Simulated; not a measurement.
The reference is a 24-atom supercell of MgS in the rock salt structure (space group Fm-3m, No. 225; a = 5.2297 Å) at its relaxed geometry.

(Cell as relaxed with PBE.)

Levels (PAW): PBE (420 eV, no spin-orbit coupling); PBEsol (420 eV, no spin-orbit coupling).

Each level relaxes its own structure.

Modification: one Li atom is added in an open site, starting 2.26 Å from the nearest host atom, atoms relaxed at fixed cell, starting from a slightly rattled geometry.

```json
[
 {"quantity": "final site of the added atom", "PBE": "4 S at 2.25–2.28 Å (tetrahedral)", "PBEsol": "[?]"},
 {"quantity": "total moment of the cell", "PBE": "0.0 μB", "PBEsol": "[?]"},
 {"quantity": "largest displacement of a host atom from its site in the perfect cell", "PBE": "0.27 Å", "PBEsol": "[?]"}
]
```

Problem. Predict the PBEsol column.

Solution. 
- final site of the added atom, PBEsol: 4 S at 2.23–2.26 Å (tetrahedral)
- total moment of the cell, PBEsol: 0.0 μB
- largest displacement of a host atom from its site in the perfect cell, PBEsol: 0.26 Å

They disagree on the final site of the added atom; the two agree on the total moment of the cell. Neither level is exact; PBEsol is the comparison here, not a measurement.

Other magnetic orders, which the real material may have, were not ruled out. The cell is small, so the values are those of an ordered compound at a high defect concentration; dilute-limit values will differ. The mesh was chosen for an insulator and is coarse for the gapless case. Starting moments died away, wholly or in part, for Li interstitial (started 2.26 Å from the nearest host atom) and Li interstitial (started 2.24 Å from the nearest host atom); another magnetic solution may exist.
